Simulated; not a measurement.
BN (R3m): band-edge transport data

Consider the following.

```
BN
1.0
    0.02211     1.79652     1.79652
    1.79652     0.02211     1.79652
    1.79652     1.79652     0.02211
B N
1 1
Direct
  0.00021   0.00021   0.00021
  0.24979   0.24979   0.24979
```

Method: PBE, rigid bands (plane waves, PAW, scalar-relativistic). Condition of this run: biaxial stress in (111) of 18 GPa (compression positive) (the target of the relaxation). Geometry: cell and atoms relaxed with PBEsol, then loaded as said.

```
Item                                                                                                                                                           Value
---------------------------------------------------------------------------------------------------------------------------------------  ---------------------------
band gap                                                                                                                                                     4.46 eV
electron conductivity mass (300 K, dilute)                                                                                                                   0.39 mₑ
hole conductivity mass (300 K, dilute)                                                                                                                       0.67 mₑ
effective density of states N_c (300 K)                                                                                                                  2.2e19 cm⁻³
effective density of states N_v (300 K)                                                                                                                  5.2e19 cm⁻³
density-of-states mass, electrons                                                                                                                            0.92 mₑ
density-of-states mass, holes                                                                                                                                1.62 mₑ
Seebeck coefficient, n-type 1e19 cm⁻³, 300 K                                                                                                               -284 μV/K
best n-type power factor at 300 K for τ = 10 fs (best axis; densities from 1e16 to 1e21 cm⁻³ tried, whether or not they can be reached)  9.2 μW/(cm·K²) at 1e20 cm⁻³
Seebeck coefficient, p-type 1e19 cm⁻³, 300 K                                                                                                                359 μV/K
```

Rigid bands; masses and Seebeck coefficients take one relaxation time τ for all states and one kind of carrier; polarons and phonon drag are left out. Spin-orbit coupling is left out. Geometry: cell and atoms relaxed with PBEsol.
